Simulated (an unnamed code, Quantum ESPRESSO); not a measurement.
A Quantum ESPRESSO input for a self-consistent single point of CuNiO2 (C2/m, 4 atoms in the cell) (DFT, PBEsol, plane waves, GBRV 1.5 ultrasoft (PBESOL) pseudopotentials):

```fortran
&control
    calculation = 'scf',
    outdir = './tmp',
    pseudo_dir = './',
    tprnfor = .true.,
    tstress = .true.,
/
&system
    ibrav = 0,
    nat = 4,
    ntyp = 3,
    ecutwfc = 50,
    ecutrho = 400,
    occupations = 'smearing',
    smearing = 'fd',
    degauss = 0.0099958,
    nspin = 2,
    starting_magnetization(1) = 0.053,
    starting_magnetization(2) = 0.111,
/
&electrons
    conv_thr = 1e-10,
    mixing_beta = 0.4,
/
ATOMIC_SPECIES
Cu    63.5460  cu_pbesol_v1.2.uspp.F.UPF
Ni    58.6934  ni_pbesol_v1.4.uspp.F.UPF
O     15.9990  o_pbesol_v1.2.uspp.F.UPF
ATOMIC_POSITIONS bohr
Cu    0.000000000    0.000000000    0.000000000
Ni   -2.536794806    0.000000000    4.657470974
O     4.475666282    0.000000000    2.502924902
O     0.677991025    0.000000000    6.812017047
K_POINTS automatic
8 8 4  0 0 0
CELL_PARAMETERS angstrom
   2.706013000    -1.411309000     0.000000000
   2.706013000     1.411309000     0.000000000
  -2.684828000     0.000000000     4.929255000
```

Translate this input to the unnamed code.

This is the input that was run; spellings and numerical settings could be chosen otherwise.

Unnamed-code input:
```yaml
crystal:
  lattice:
    - [2.706013, -1.411309, 0.000000]
    - [2.706013, 1.411309, 0.000000]
    - [-2.684828, 0.000000, 4.929255]
  atoms:
    - { symbol: Cu, position: [0.000000, 0.000000, 0.000000], spin: 1.0 }
    - { symbol: Ni, position: [0.000000, 0.000000, 0.500000], spin: 2.0 }
    - { symbol: O, position: [0.570920, 0.570920, 0.268700] }
    - { symbol: O, position: [0.429080, 0.429080, 0.731300] }
kpoints:
  mp_grid:
    grid: [8, 8, 4]
hamiltonian:
  xc: pbesol
  pseudopotentials:
    paw: { folder: ./paw }
    kind: paw
magnetization:
  spin_polarized: true
scf:
  occupations:
    method: fermi_dirac
    width: 0.01 Ry
output:
  forces: true
  eigenvalues: true
  stress: true
```

Basis settings and potentials, where a program has them, do not carry over. This input uses DFT, PBEsol, plane waves, PAW files made with PBE. The width in Ry is rounded to four decimals.

The starting cell comes from a database of computed structures (which also holds hypothetical and non-ambient phases and stackings), without a prior relaxation at this level. Its lattice was rescaled by a random factor within 2.5 % of one.
